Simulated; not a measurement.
Start of a relaxation of CdI2 on CdI2 on CdI2 on CdI2 on CdI2 (CdI2 octahedral (1T); facing atoms over hollows or bridges):

```yaml
crystal:
  lattice:
    - [4.24647, 0.00000, 0.00000]
    - [-2.12323, 3.67755, 0.00000]
    - [0.00000, 0.00000, 47.60000]
  atoms:
    - { symbol: I, position: [0.66667, 0.33333, 0.18908] }
    - { symbol: Cd, position: [0.00000, 0.00000, 0.22521] }
    - { symbol: I, position: [0.33333, 0.66667, 0.26134] }
    - { symbol: I, position: [0.66667, 0.33333, 0.32647] }
    - { symbol: Cd, position: [0.00000, 0.00000, 0.36261] }
    - { symbol: I, position: [0.33333, 0.66667, 0.39874] }
    - { symbol: I, position: [0.66667, 0.33333, 0.46387] }
    - { symbol: Cd, position: [0.00000, 0.00000, 0.50000] }
    - { symbol: I, position: [0.33333, 0.66667, 0.53613] }
    - { symbol: I, position: [0.66667, 0.33333, 0.60126] }
    - { symbol: Cd, position: [0.00000, 0.00000, 0.63739] }
    - { symbol: I, position: [0.33333, 0.66667, 0.67353] }
    - { symbol: I, position: [0.66667, 0.33333, 0.73866] }
    - { symbol: Cd, position: [0.00000, 0.00000, 0.77479] }
    - { symbol: I, position: [0.33333, 0.66667, 0.81092] }
```

These are PBE+D3(BJ) (plane waves to 420 eV, PAW) values and carry that method's errors. No spin–orbit coupling. Its k-point mesh 9×9×1, Fermi–Dirac width 0.01 eV. A dipole correction is on.

Held fixed: the whole cell; free forces relaxed under 0.012 eV/Å.

Problem. What does it relax into, and how much energy is released?

Solution. The energy falls by 0.065 eV, and the end has space group P3m1; the largest move of an atom within the cell is 0.592 Å (I1).

```yaml
crystal:
  lattice:
    - [4.24647, 0.00000, 0.00000]
    - [-2.12323, 3.67755, 0.00000]
    - [0.00000, 0.00000, 47.60000]
  atoms:
    - { symbol: I, position: [0.66667, 0.33333, 0.17665] }
    - { symbol: Cd, position: [0.00000, 0.00000, 0.21315] }
    - { symbol: I, position: [0.33333, 0.66667, 0.24948] }
    - { symbol: I, position: [0.66667, 0.33333, 0.32049] }
    - { symbol: Cd, position: [0.00000, 0.00000, 0.35684] }
    - { symbol: I, position: [0.33333, 0.66667, 0.39316] }
    - { symbol: I, position: [0.66667, 0.33333, 0.46354] }
    - { symbol: Cd, position: [0.00000, 0.00000, 0.49985] }
    - { symbol: I, position: [0.33333, 0.66667, 0.53617] }
    - { symbol: I, position: [0.66667, 0.33333, 0.60707] }
    - { symbol: Cd, position: [0.00000, 0.00000, 0.64338] }
    - { symbol: I, position: [0.33333, 0.66667, 0.67974] }
    - { symbol: I, position: [0.66667, 0.33333, 0.75043] }
    - { symbol: Cd, position: [0.00000, 0.00000, 0.78677] }
    - { symbol: I, position: [0.33333, 0.66667, 0.82328] }
```
